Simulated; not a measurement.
GaAsO4 (P3₁21, No. 152), treated with LDA (PAW).

Numerical settings: plane-wave cutoff 520 eV, 6×6×4 k mesh (along the axes of the cell as run), scalar-relativistic PAW data made under PBE.

Computed at the level's own relaxed cell.

Task: Estimate the Voigt–Reuss–Hill bulk modulus, polycrystal shear modulus (Hill average), Young modulus and Poisson ratio that the calculation returns.

Result: 
* **Voigt–Reuss–Hill bulk modulus**: 37.5 GPa
* **polycrystal shear modulus (Hill average)**: 19.7 GPa
* **Young modulus**: 50.4 GPa
* **Poisson ratio**: 0.276

Note: the relaxation could not lower the start's symmetry, so the cell can be a saddle point above a distorted one.

Elastic constants are with the ions relaxed.

The computed numbers hold no vibrational or temperature effects.

It cost about 2.2 core-hours (a rough figure) of CPU time.
